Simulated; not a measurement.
A structure of (Ce,Sn)O2 alloy cell CeSnO4 (monoclinic (baddeleyite) start) off equilibrium:

```yaml
crystal:
  lattice:
    - [10.81286, 0.00000, -1.17587]
    - [0.00000, 5.23212, 0.00000]
    - [0.19954, 0.00000, 5.79375]
  atoms:
    - { symbol: Ce, position: [0.13105, 0.47563, 0.71000] }
    - { symbol: Ce, position: [0.63112, 0.47561, 0.71001] }
    - { symbol: Sn, position: [0.37516, 0.50397, 0.31010] }
    - { symbol: Sn, position: [0.87509, 0.50390, 0.31010] }
    - { symbol: Ce, position: [0.36895, 0.97563, 0.79000] }
    - { symbol: Ce, position: [0.86888, 0.97561, 0.78999] }
    - { symbol: Sn, position: [0.12484, 0.00397, 0.18990] }
    - { symbol: Sn, position: [0.62491, 0.00390, 0.18990] }
    - { symbol: O, position: [0.02805, 0.20405, 0.91706] }
    - { symbol: O, position: [0.52799, 0.20399, 0.91701] }
    - { symbol: O, position: [0.46752, 0.75035, 0.10165] }
    - { symbol: O, position: [0.96757, 0.75039, 0.10172] }
    - { symbol: O, position: [0.47195, 0.70405, 0.58295] }
    - { symbol: O, position: [0.97201, 0.70399, 0.58299] }
    - { symbol: O, position: [0.03248, 0.25035, 0.39835] }
    - { symbol: O, position: [0.53243, 0.25039, 0.39828] }
    - { symbol: O, position: [0.20357, 0.79675, 0.92693] }
    - { symbol: O, position: [0.70357, 0.79675, 0.92689] }
    - { symbol: O, position: [0.26978, 0.26930, 0.08082] }
    - { symbol: O, position: [0.76980, 0.26929, 0.08087] }
    - { symbol: O, position: [0.29643, 0.29675, 0.57307] }
    - { symbol: O, position: [0.79644, 0.29675, 0.57311] }
    - { symbol: O, position: [0.23022, 0.76930, 0.41918] }
    - { symbol: O, position: [0.73020, 0.76929, 0.41913] }
```

The numbers are results of PBE (plane waves to 420 eV, PAW), not measurements. No spin–orbit coupling; the runs are not spin-polarised; cerium has no Hubbard term. Its k-point mesh 2×4×4, Fermi–Dirac width 0.01 eV.

### Question
What forces act on the atoms (eV/Å, in the order given), and what is the pressure?

### Answer
```
atom      Fx      Fy      Fz
----  ------  ------  ------
Ce1   -0.141   0.137   0.134
Ce2   -0.179   0.136   0.132
Sn3   -0.096  -0.001  -0.225
Sn4   -0.065   0.010  -0.226
Ce5    0.141   0.137  -0.134
Ce6    0.179   0.136  -0.132
Sn7    0.096  -0.001   0.225
Sn8    0.065   0.010   0.226
O9     0.033  -0.058  -0.076
O10    0.061  -0.047  -0.073
O11   -0.035  -0.075   0.107
O12   -0.054  -0.081   0.106
O13   -0.033  -0.058   0.076
O14   -0.061  -0.047   0.073
O15    0.035  -0.075  -0.107
O16    0.054  -0.081  -0.106
O17    0.165   0.037  -0.183
O18    0.166   0.036  -0.181
O19    0.041  -0.046   0.096
O20    0.036  -0.049   0.092
O21   -0.165   0.037   0.183
O22   -0.166   0.036   0.181
O23   -0.041  -0.046  -0.096
O24   -0.036  -0.049  -0.092
```

Pressure: -0.38 GPa.
